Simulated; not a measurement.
Take SiC in the zinc blende structure (space group F-43m, No. 216; a = 4.380 Å) as the base.

Structures relaxed with the program, PBE, PAW, cutoff 420 eV, no SOC.

Base:

Simulated powder pattern, Cu Kα, λ = 1.54184 Å (kinematic, ideal powder, no thermal factors, no anomalous dispersion; the 10 strongest lines at most, above 2 %, up to 2θ = 90°):

| 2θ (°) | I/Imax (%) | hkl |
|---|---|---|
| 35.50 | 100 | (111) |
| 41.22 | 18 | (200) |
| 59.72 | 46 | (220) |
| 71.43 | 35 | (311) |
| 75.14 | 5.0 | (222) |
| 89.51 | 7.5 | (400) |

Perturbation: Al replaces 25.0 % of the Si, ordered in a cell of 8 atoms (starting symmetry P-4m2) and fully relaxed.

Starting cell:

```
CELL_PARAMETERS angstrom
      0.00000    -2.22616    -2.22616
      0.00000    -2.22616     2.22616
     -8.90464     0.00000     0.00000
ATOMIC_POSITIONS crystal
  C  0.50000 0.00000 0.62500
  C  0.00000 0.50000 0.37500
  C  0.50000 0.00000 0.12500
  C  0.00000 0.50000 0.87500
  Si 0.00000 0.00000 0.00000
  Al 0.50000 0.50000 0.75000
  Si 0.00000 0.00000 0.50000
  Si 0.50000 0.50000 0.25000
```

How do the reflections move or split?


Simulated powder pattern, Cu Kα, λ = 1.54184 Å (kinematic, ideal powder, no thermal factors, no anomalous dispersion; the 10 strongest lines at most, above 2 %, up to 2θ = 90°):

| 2θ (°) | I/Imax (%) | hkl |
|---|---|---|
| 9.64 | 2.8 | (001) |
| 35.00 | 100 | (102) |
| 39.27 | 6.7 | (004) |
| 41.30 | 11 | (110) |
| 58.30 | 31 | (114) |
| 59.83 | 15 | (200) |
| 68.43 | 12 | (106) |
| 71.23 | 22 | (212) |
| 73.93 | 5.0 | (204) |
| 89.70 | 4.8 | (220) |

The indices refer to each structure's own conventional cell; one index is shown for lines that coincide. The space group is now P-4m2 (No. 115).

Each cell is one ordered arrangement of few atoms, which overstates ordering effects compared with a random alloy. No phonon test of stability was made. The final runs are not spin-polarised. An odd electron count without spin: AlSi3C4.
